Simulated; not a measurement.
Step 2 of the relaxation of P on the Si site + O vacancy in alpha quartz, charge 0: positions (Å) and forces (eV/Å). All values below come from PBE, PAW (plane waves to 420 eV). 2×2×2 Γ-centred k-points, spin-polarised from a moment of 1 μB. The relaxation began from the geometry relaxed at the charge before, with small random moves.

```
71
Lattice="10.0423 0.0000 0.0000 -5.0211 8.6968 0.0000 0.0000 0.0000 11.0190" Properties=species:S:1:pos:R:3:forces:R:3 pbc="T T T"
P     -1.0241     2.1468     1.6641   -0.5333   -1.6366   -1.4334
Si     2.5033    -0.1202     3.7123    0.1382    0.8556   -0.0177
Si     0.9965     2.2127     0.1469    0.5343   -0.7968    0.7094
O     -0.8657     3.4070     2.5352    0.1265    1.7606    1.5804
O      1.5394     0.9566     4.4810    0.2783   -0.6977   -0.2529
O      0.8841     3.4584     4.5647   -0.0895    0.1661    0.1435
O      3.4795     0.6497     2.6567    0.0894   -0.1591    0.2839
O      2.3087     2.3880     1.1141    0.1878    0.4105   -0.2885
Si    -1.2483     2.1243     7.3531    0.0317   -0.0091    0.2154
Si     2.2537     0.0094     9.2656   -0.1658    0.5657    0.5201
Si     1.2977     2.1867     5.4867    0.1527    0.1724    0.2446
O     -1.0232     3.3198     8.4292   -0.1534    0.0070   -0.2143
O      0.1206     1.8099     6.5400   -0.0049    0.0305   -0.0738
O      1.2449     1.0548    10.0538    0.4690   -0.7237   -1.0303
O      0.6482     3.6077    10.4433   -0.2012    1.2787   -0.7410
O      3.1589     0.7585     8.1422    0.2290   -0.1439   -0.2664
O      2.6576     2.5897     6.2853   -0.0424    0.0140   -0.0314
Si    -3.6868     6.3549     1.8316    0.4120    0.2344    0.1858
Si    -0.0521     4.3692     3.6382    0.1465    0.6595   -0.6593
Si    -1.2181     6.6551    -0.0050   -0.0224    0.1667   -0.1831
O     -3.4824     7.5599     2.9305   -0.4622   -0.7892   -0.4222
O     -2.2697     6.0542     1.0787   -0.1618   -0.0583    0.2156
O     -1.1596     5.2007     4.5012    0.1750   -0.1296   -0.0190
O     -1.5347     7.8261     4.7529    0.0927   -0.2005    0.2472
O      0.8908     5.4103     2.7937   -0.6398   -0.8862    0.6680
O      0.2033     6.9554     0.7193    0.0783   -0.0192    0.0335
Si    -3.7058     6.4590     7.3472   -0.0554   -0.1396    0.1747
Si    -0.0931     4.3964     9.1958    0.3677   -0.3406    0.5872
Si    -1.1575     6.4653     5.5530   -0.2366    0.0431   -0.0966
O     -3.6775     7.5821     8.5265   -0.0461   -0.1622   -0.0828
O     -2.2278     6.1921     6.7395    0.1722   -0.0063   -0.1167
O     -1.0236     5.5780     9.8074   -0.0220   -0.0332   -0.0481
O     -1.7844     8.0479    10.3914    0.0131   -0.1209   -0.1050
O      1.0356     5.0082     8.1903    0.0478    0.2004   -0.2548
O      0.3136     6.6559     6.1992    0.0575    0.0630   -0.0564
Si     3.6851     2.0782     1.9170   -0.0889    0.0731   -0.2484
Si     7.5837     0.1484     3.6245    0.4202    0.9965   -0.4472
Si     6.2689     2.2519    -0.0074   -0.4470    0.0444    0.1155
O      3.8836     3.2863     2.9875    0.0805    0.0420    0.2023
O      4.9953     1.9708     0.9634    0.2336   -0.0672   -0.1267
O      6.6141     1.2796     4.2759   -0.0972   -0.1507    0.0904
O      5.7264     3.6809     4.8784    0.0040    0.0416    0.0528
O      8.7470     0.9021     2.6173   -0.5821   -0.3017    0.8864
O      7.6567     2.4309     0.8546   -0.1183    0.1954    0.2959
Si     3.7681     2.0367     7.3452   -0.2722    0.0251    0.2181
Si     7.4176    -0.0272     9.1933    0.1984    0.2587    0.4747
Si     6.2549     2.2831     5.5212   -0.0643   -0.0249   -0.2493
O      4.0628     3.1658     8.4755   -0.0625    0.0145   -0.1307
O      5.1206     1.6459     6.5172    0.1847   -0.0404   -0.0868
O      6.4327     1.0039     9.9885    0.1224   -0.0881   -0.1463
O      6.0404     3.6442    10.2015   -0.1048    0.0319   -0.1559
O      8.3643     0.7695     8.1389   -0.0407   -0.1532    0.0234
O      7.6166     2.5859     6.3397    0.0638    0.0622    0.0295
Si     1.3575     6.5770     1.7959    0.1465    0.1755   -0.2806
Si     4.8644     4.3751     3.6824    0.0774   -0.2416   -0.1110
Si     3.8410     6.5554    -0.0220    0.2279   -0.2674    0.4873
O      1.6964     7.9209     2.6470   -0.2688   -0.2148   -0.0215
O      2.7029     6.0640     1.0439    0.1939    0.0436   -0.1013
O      3.9537     5.5639     4.3112    0.0040    0.0065    0.0026
O      3.3886     8.0825     4.7742    0.0891   -0.3222    0.3708
O      5.8857     4.9777     2.5562   -0.0455    0.0554    0.1429
O      5.2597     6.8537     0.7501   -0.5989    0.0221   -0.3198
Si     1.4081     6.3718     7.3633    0.0580   -0.1766    0.2062
Si     4.9868     4.3158     9.1370    0.2297   -0.2225    0.2521
Si     3.8852     6.6916     5.4772   -0.0555    0.0705    0.0599
O      1.4465     7.6150     8.4171   -0.0801   -0.1436   -0.1397
O      2.8598     6.2096     6.6479   -0.0388   -0.0405    0.0233
O      4.0243     5.3606     9.9152   -0.0713    0.1374   -0.0325
O      3.3576     7.9283    10.3007   -0.2355    0.4111   -0.5235
O      5.8372     5.0465     7.9726    0.0056    0.1258   -0.1017
O      5.3404     6.9474     6.1557   -0.0300    0.0465   -0.1258
```

The cell's energy here lies 1.38 eV above the relaxed end, reached after 23 steps.
